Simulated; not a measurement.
## Y-slab (1×1) on PtSe2 (1×1), started at antiparallel, shifted by (1/3,2/3) (PtSe2 octahedral (1T); facing atoms over hollows or bridges; layers strained to one cell); the local minimum reached from a spacing of 2.9 Å, and another start can end elsewhere

Calculation: PBE+D3(BJ) (plane waves to 420 eV, PAW). Spin–orbit coupling is left out. Its k-point mesh 15×15×1, Fermi–Dirac width 0.05 eV. A dipole correction is on.

The gap between facing atomic planes comes out as 1.88 Å, the step of the vacuum level across the stack (top less bottom) is -1.47 eV and the in-plane strain of Y-slab against the same thin slab relaxed alone is +4.6 %. The interaction energy of the frozen layers is -185.6 meV/Å², the interaction energy without the D3 term at this geometry comes out as -141.4 meV/Å² and the work functions of the lower and upper faces comes out as 4.69 and 3.21 eV. The estimate of the barrier from a rigid shift of the sheet's edges is withheld, since binding this strong or this close can mix the sheet's bands with the metal's and the work function of the free Y-slab face comes out as 3.26 eV. The electron barrier by the Schottky–Mott rule, from the layers frozen as in the stack is -1.05 eV.

```xyz
7
Lattice="3.7067 0.0000 0.0000 -1.8534 3.2101 0.0000 0.0000 0.0000 31.9500" Properties=species:S:1:pos:R:3 pbc="T T T"
Se     1.8534     1.0700     9.4469
Pt     0.0000     0.0000    10.7662
Se     0.0000     2.1401    12.2403
Y      0.0000     0.0000    14.1243
Y      1.8534     1.0700    17.0114
Y      0.0000     0.0000    19.7869
Y      1.8534     1.0700    22.4940
```
